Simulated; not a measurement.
For ScPd3 (Pm-3m, No. 221, 4 atoms in the cell; start mp-2677), LDA (PAW) gives:

```
Item                                  Result
------------------------------  ------------
equilibrium lattice constant a       3.902 Å
bulk modulus B0                      187 GPa
cohesive energy                 5.92 eV/atom
```

**Question.** What does r²SCAN (PAW) give for the same quantities?

**Answer.** 
- lattice constant a: 3.974 Å (goes up by 1.8 %)
- bulk modulus: 159 GPa (decreases by 15 %)
- cohesive energy: 4.95 eV/atom (falls by 0.97 eV/atom)

Changes are worked out from the printed values.

Unless a cell is named, each level is at its own relaxed cell (LDA 14.85, r²SCAN 15.69 Å³/atom).

The crystal itself was run without spin with LDA, r²SCAN; a magnetic state was not tried in these runs.

Caveats: the bulk modulus is −V dP/dV from two relaxed cells at ±2 % in volume (LDA, r²SCAN); the relaxation could not lower the start's symmetry, so the cell can be a saddle point above a distorted one (LDA, r²SCAN). The program's density-functional and Hartree–Fock values are scalar-relativistic unless marked +SOC, with PAW data made under PBE.

A start named mp-… is a Materials Project structure, which need not be a measured phase.
